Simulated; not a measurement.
Starting geometry of a relaxation of a model of amorphous Ga24O39Lu2, as a machine-learned potential (CHGNet) left it. It is a model cell: composition and starting density were chosen by hand, and all elements were melted together.

```yaml
crystal:
  lattice:
    - [9.34702, 0.00000, 0.00000]
    - [0.00000, 9.34702, 0.00000]
    - [0.00000, 0.00000, 9.34702]
  atoms:
    - { symbol: Ga, position: [0.48226, 0.77608, 0.47494] }
    - { symbol: Ga, position: [0.07760, 0.11183, 0.61020] }
    - { symbol: Ga, position: [0.77997, 0.32246, 0.52802] }
    - { symbol: Ga, position: [0.92007, 0.09188, 0.27943] }
    - { symbol: Ga, position: [0.45658, 0.61434, 0.80092] }
    - { symbol: Ga, position: [0.24002, 0.02479, 0.25730] }
    - { symbol: Ga, position: [0.60908, 0.58398, 0.20980] }
    - { symbol: Ga, position: [0.64162, 0.05408, 0.44851] }
    - { symbol: Ga, position: [0.64930, 0.38500, 0.89408] }
    - { symbol: Ga, position: [0.07913, 0.47150, 0.53431] }
    - { symbol: Ga, position: [0.33016, 0.93599, 0.73580] }
    - { symbol: Ga, position: [0.01124, 0.36449, 0.82349] }
    - { symbol: Ga, position: [0.82049, 0.71635, 0.51044] }
    - { symbol: Ga, position: [0.58683, 0.22370, 0.16169] }
    - { symbol: Ga, position: [0.31315, 0.70880, 0.10010] }
    - { symbol: Ga, position: [0.20980, 0.33173, 0.13554] }
    - { symbol: Ga, position: [0.78645, 0.73647, 0.86851] }
    - { symbol: Ga, position: [0.11000, 0.70872, 0.81909] }
    - { symbol: Ga, position: [0.12547, 0.08618, 0.94455] }
    - { symbol: Ga, position: [0.32936, 0.50376, 0.37084] }
    - { symbol: Ga, position: [0.88545, 0.41230, 0.15086] }
    - { symbol: Ga, position: [0.64884, 0.90562, 0.12647] }
    - { symbol: Ga, position: [0.14634, 0.81788, 0.46757] }
    - { symbol: Ga, position: [0.96084, 0.76227, 0.18068] }
    - { symbol: O, position: [0.84164, 0.92442, 0.18659] }
    - { symbol: O, position: [0.79781, 0.24258, 0.21409] }
    - { symbol: O, position: [0.16898, 0.81656, 0.18249] }
    - { symbol: O, position: [0.58449, 0.41847, 0.10720] }
    - { symbol: O, position: [0.16083, 0.29121, 0.94010] }
    - { symbol: O, position: [0.51316, 0.74867, 0.14029] }
    - { symbol: O, position: [0.07487, 0.53345, 0.73552] }
    - { symbol: O, position: [0.30853, 0.51731, 0.17333] }
    - { symbol: O, position: [0.66576, 0.83563, 0.43739] }
    - { symbol: O, position: [0.33192, 0.89171, 0.40791] }
    - { symbol: O, position: [0.96855, 0.76808, 0.38963] }
    - { symbol: O, position: [0.55682, 0.04969, 0.63575] }
    - { symbol: O, position: [0.86273, 0.39914, 0.94987] }
    - { symbol: O, position: [0.45945, 0.42004, 0.78021] }
    - { symbol: O, position: [0.96725, 0.73218, 0.96242] }
    - { symbol: O, position: [0.19606, 0.62207, 0.46352] }
    - { symbol: O, position: [0.68469, 0.89702, 0.93307] }
    - { symbol: O, position: [0.07976, 0.09615, 0.14392] }
    - { symbol: O, position: [0.59741, 0.27204, 0.44154] }
    - { symbol: O, position: [0.71412, 0.29590, 0.71506] }
    - { symbol: O, position: [0.98196, 0.08720, 0.80087] }
    - { symbol: O, position: [0.27005, 0.36339, 0.49348] }
    - { symbol: O, position: [0.83427, 0.11522, 0.47528] }
    - { symbol: O, position: [0.05793, 0.39676, 0.24262] }
    - { symbol: O, position: [0.64607, 0.59735, 0.87201] }
    - { symbol: O, position: [0.51094, 0.58924, 0.39394] }
    - { symbol: O, position: [0.27096, 0.11314, 0.66107] }
    - { symbol: O, position: [0.00363, 0.29944, 0.62055] }
    - { symbol: O, position: [0.81190, 0.60204, 0.19204] }
    - { symbol: O, position: [0.44288, 0.77025, 0.67410] }
    - { symbol: O, position: [0.09443, 0.03757, 0.41586] }
    - { symbol: O, position: [0.83061, 0.79851, 0.68847] }
    - { symbol: O, position: [0.86323, 0.51017, 0.49924] }
    - { symbol: O, position: [0.62143, 0.18721, 0.95924] }
    - { symbol: O, position: [0.57612, 0.04223, 0.25093] }
    - { symbol: O, position: [0.29193, 0.66760, 0.90719] }
    - { symbol: O, position: [0.14982, 0.84373, 0.67360] }
    - { symbol: O, position: [0.34436, 0.19306, 0.19928] }
    - { symbol: O, position: [0.27912, 0.96510, 0.92571] }
    - { symbol: Lu, position: [0.44215, 0.26384, 0.61712] }
    - { symbol: Lu, position: [0.73219, 0.07160, 0.79068] }
```

Computed with PBE, scalar-relativistic without spin-orbit coupling (plane waves to 420 eV, PAW). Sampling: the zone centre alone; Fermi-Dirac width 0.02 eV; no spin polarisation. The cell may change its shape at fixed volume.

Bonds are counted up to Ga-Ga 2.68 Å, Ga-O 2.54 Å, Ga-Lu 3.40 Å, O-O 1.58 Å, O-Lu 2.78 Å, Lu-Lu 4.11 Å. Two cations that share two anions don't count as bonded, nor two that share one unless they lie closer than Ga-Ga 2.61 Å, Ga-Lu 3.31 Å, Lu-Lu 4.00 Å.

Question: What does the relaxation do?

Answer: The energy falls by 17 meV/atom in 19 steps, and the largest force component goes from 0.33 to 0.025 eV/Å. Self-consistency was reached. Stress components of up to 4.1 GPa stay. Mean coordination at one set of cut-offs (metal atoms count anions alone where O, N, F or Cl are present): Ga 4.46 to 4.67, O 3.03 to 3.18, Lu 5.50 to 6.00.

Question: How do the atoms move (Å, apart from the cell's own change and a common shift)?

Answer: 
| atom | dx | dy | dz |
|---|---|---|---|
| O47 | -0.07 | -0.18 | 0.79 |
| O56 | 0.28 | -0.56 | 0.07 |
| Ga6 | 0.22 | 0.42 | 0.29 |
| O28 | 0.40 | -0.03 | 0.22 |
| Ga4 | 0.23 | -0.14 | -0.36 |
| Ga18 | -0.33 | 0.10 | -0.29 |
| O42 | 0.37 | -0.16 | -0.11 |
| O62 | 0.16 | 0.31 | 0.16 |
| O27 | -0.10 | -0.32 | 0.15 |
| O48 | 0.08 | 0.21 | -0.27 |
| Ga14 | 0.10 | 0.04 | 0.33 |
| O26 | 0.25 | -0.07 | 0.22 |
| Ga2 | -0.28 | -0.19 | 0.05 |
| O63 | 0.29 | -0.01 | -0.12 |
| Ga19 | 0.29 | 0.01 | -0.11 |
| O32 | 0.27 | 0.06 | -0.13 |
| Ga16 | 0.16 | 0.21 | -0.16 |
| O44 | -0.28 | 0.02 | 0.00 |
| O61 | -0.09 | 0.18 | -0.20 |
| Ga8 | 0.07 | -0.16 | 0.19 |
| O49 | -0.21 | -0.03 | 0.13 |
| O60 | -0.21 | 0.10 | -0.10 |
| Ga5 | -0.24 | -0.05 | -0.04 |
| O25 | 0.05 | 0.03 | -0.24 |
| Ga11 | 0.14 | 0.08 | -0.18 |
| O58 | 0.03 | 0.07 | 0.22 |
| Ga23 | -0.02 | 0.01 | -0.23 |
| O36 | -0.18 | -0.08 | 0.11 |
| O43 | 0.07 | -0.20 | -0.05 |
| Ga17 | -0.18 | -0.10 | 0.04 |
| Ga15 | -0.08 | 0.12 | -0.14 |
| O38 | -0.18 | 0.00 | 0.09 |
| Lu65 | 0.02 | 0.12 | 0.16 |
| O55 | -0.10 | 0.13 | -0.10 |
| Ga13 | 0.02 | -0.19 | -0.04 |
| O45 | 0.00 | -0.07 | 0.17 |
| O35 | -0.14 | 0.10 | -0.04 |
| O33 | 0.02 | -0.03 | 0.17 |
| Ga20 | -0.08 | 0.12 | -0.09 |
| O51 | -0.16 | 0.05 | -0.04 |
| Ga3 | 0.05 | -0.11 | 0.11 |
| O41 | -0.12 | -0.03 | -0.11 |
| O29 | 0.13 | -0.03 | -0.06 |
| O34 | 0.01 | 0.13 | -0.06 |
| Ga22 | -0.08 | 0.09 | -0.07 |
| O57 | -0.01 | -0.11 | -0.09 |
| Ga24 | -0.05 | -0.09 | -0.09 |
| O46 | -0.03 | 0.09 | -0.10 |
| O54 | -0.07 | -0.08 | -0.09 |
| Ga7 | -0.09 | 0.06 | -0.08 |
| O30 | -0.05 | 0.12 | 0.00 |
| O59 | 0.07 | -0.04 | 0.10 |
| Ga21 | -0.12 | 0.02 | -0.01 |
| O39 | -0.09 | -0.06 | -0.02 |
| O31 | 0.09 | -0.02 | -0.04 |
| Ga9 | -0.09 | -0.01 | 0.05 |
| Lu64 | -0.08 | 0.02 | 0.05 |
| O53 | -0.04 | 0.07 | -0.05 |
| Ga12 | 0.06 | 0.07 | 0.01 |
| O52 | -0.05 | -0.01 | 0.07 |
| Ga1 | -0.03 | -0.05 | -0.05 |
| O40 | 0.01 | 0.06 | 0.04 |
| O37 | -0.03 | -0.02 | -0.06 |
| O50 | 0.00 | 0.04 | -0.02 |
| Ga10 | 0.02 | -0.02 | 0.03 |
